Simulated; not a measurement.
Base system: GaN in the wurtzite structure (space group P6_3mc, No. 186).

```
CELL_PARAMETERS angstrom
      3.21861     0.00000     0.00000
     -1.60931     2.78740     0.00000
      0.00000     0.00000     5.24355
ATOMIC_POSITIONS crystal
  Ga 0.66667 0.33333 0.00096
  Ga 0.33333 0.66667 0.50096
  N  0.66667 0.33333 0.62424
  N  0.33333 0.66667 0.12424
```

Cartesian axes are those of the cell as printed.

All numbers come from PBE, PAW, 420 eV (without spin-orbit coupling), earlier PAW set.

The change: a pure shear with ε_yz = ε_zy = -0.0206, atoms relaxed at fixed cell.

Question: Predict the stress tensor and what it implies for the stiffness.

Answer: Stress of the strained cell less that of the base (GPa, compression positive):
```
   0.08    0.00    0.00
   0.00   -0.15    3.67
   0.00    3.67    0.13
```

Then −Δσ/γ with γ = 2ε = -0.0412 gives secant stiffness values (nonlinear terms included at this strain): C44 ≈ 89 GPa.

As a check, the harmonic strain energy −½ V₀ Δσ:ε is 5.6 meV/atom; the computed energy rise is 5.6 meV/atom.

No phonon test of stability was made.
